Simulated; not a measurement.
Unnamed-code run on Ag₂PdO₂ (Immm, 5 atoms in the cell): self-consistent single point.

Method of the run: r2SCAN, default PAW files made with PBE (plane waves; the unnamed code).

The change in words: lattice scaled by 0.985; basis.ecutwfc: 500 eV → 300 eV; width narrowed by the program to 0.0432 eV. Reference geometry:
```xyz
5
Lattice="-1.5040 2.2776 4.9489 1.5040 -2.2776 4.9489 1.5040 2.2776 -4.9489" Properties=species:S:1:pos:R:3 pbc="T T T"
Pd     0.0000     0.0000     0.0000
O      0.0000     2.2776     3.5899
O      1.5040     0.0000     1.3590
Ag     0.0000     0.0000     3.5392
Ag     0.0000     0.0000     6.3585
```

Reference input (self-consistent single point, DFT, r2SCAN, plane waves, default PAW files made with PBE): basis.ecutwfc = 500 eV; kpoints.mp_grid.grid = 8 8 8; kpoints.mp_grid.shift = 0.5 0.5 0.5; hamiltonian.xc = r2scan; hamiltonian.pseudopotentials = {kind: paw} (the program's default PAW files); scf.occupations.method = cold; scf.occupations.width = 0.05 eV. This run's input differs from it in these lines:

Unnamed-code input:
```diff
@@ -2,5 +2,5 @@
   lattice:
-    - [-1.504015, 2.277615, 4.948850]
-    - [1.504015, -2.277615, 4.948850]
-    - [1.504015, 2.277615, -4.948850]
+    - [-1.481455, 2.243451, 4.874617]
+    - [1.481455, -2.243451, 4.874617]
+    - [1.481455, 2.243451, -4.874617]
   atoms:
@@ -12,3 +12,3 @@
 basis:
-  ecutwfc: 500.0 eV
+  ecutwfc: 300.0 eV
 kpoints:
```

The program printed (abridged):

```
SCF iter   1: F=—  HF=-23325.767192 eV  |F-HF|=—  |Δ(HF+E_count)|=         —  Δρ=2.18e-2  dr2=1.41e-1  dr2_τ=1.77e-1  ethr=1.77e-3  ⟨swp⟩=5.7  Hψ=12707  notcnv=0  defer=46
all-band conjugate gradients solve this SCF's bands
preconditioner: auto → Resta (q_TF=auto, 2.750 Å⁻¹)
SCF iter   2: F=—  HF=-23325.801595 eV  |F-HF|=—  |Δ(HF+E_count)|=   3.44e-2  S|Δr|=   1.38e-5  Δρ=1.15e-2  dr2=3.22e-2  dr2_τ=8.32e-3  ethr=2.07e-4  ⟨swp⟩=2.8  Hψ=7751  notcnv=0  defer=207
   [... lines left out ...]
SCF iter   8: F=-23325.802274 eV  HF=-23325.802274 eV  |F-HF|=1.53e-8  |Δ(HF+E_count)|=   3.84e-7  S|Δr|=   1.62e-7  Δρ=1.10e-5  dr2=8.17e-8  dr2_τ=4.49e-9  ethr=1.47e-10  ⟨swp⟩=8.2  Hψ=15387  notcnv=0
Mixer restart at iter 8: flushing history
SCF iter   9: F=—  HF=-23325.802303 eV  |F-HF|=—  |Δ(HF+E_count)|=         —  Δρ=3.08e-6  dr2=5.94e-9  dr2_τ=3.40e-10  ethr=1.20e-10  ⟨swp⟩=2.0  Hψ=5662  notcnv=0
SCF iter  10: F=-23325.802303 eV  HF=-23325.802303 eV  |F-HF|=4.69e-9  |Δ(HF+E_count)|=   2.05e-9  S|Δr|=   4.25e-9  Δρ=2.99e-6  dr2=6.04e-9  dr2_τ=6.45e-10  ethr=8.74e-12  ⟨swp⟩=3.0  Hψ=9951  notcnv=0
SCF 1 converged in 10 iterations: F = -23325.802303 eV  dr2 = 6.04e-9
Stability not checked (fill_not_monotonic)
Free energy (F): -23325.802303 eV
F+E_penalty+E_count: -23325.802304 eV  (lagrangian_ev)
Internal energy: -23325.802303 eV  (E = F + TS)
E sigma→0 (E₀):  -23325.802303 eV
Fermi energy:    15.150564 eV
Smearing:        width narrowed from 0.0500 eV (input) to 0.0432 eV after iteration 8, whose occupations did not sum to the number of electrons (Fermi level in …
--- Forces (eV/Å), atoms counted from 1 ---
  atom   1  Pd     0.00000000     0.00000000     0.00000000
   [... lines left out ...]
  atom   5  Ag     0.00000000     0.00000000     0.03861148
--- Stress (GPa, compression-positive) ---
        8.816311      -0.000000      -0.000000
       -0.000000       7.254833       0.000000
       -0.000000       0.000000       9.027308
  P = ⅓ Tr σ = 8.3662 GPa (83.662 kbar)
  The stress holds the Pulay correction. Without it, at fixed plane waves, as pw.x and ABINIT print it: P = -14.8614 GPa
```

The run converged in 10 iterations. Against the reference run the free energy rises by 276 meV/atom, the pressure goes from 1.53 to 8.37 GPa, the largest force goes from 0.334 to 0.713 eV/Å and the gap on the mesh goes from 0.276 to 0.291 eV.

The starting cell comes from a database of published, mostly measured structures (it also holds non-ambient and calculated ones), without a prior relaxation at this level. For this run, on top of that: lattice scaled by 0.985. Spin polarisation is off. The unnamed code's pressure includes its estimate of the finite-basis (Pulay) stress. Without the estimate this run gives -14.86 GPa. The cutoff lies below the one recommended for these files. The shifted mesh does not hold Γ, so a gap read on it misses any band edge there.
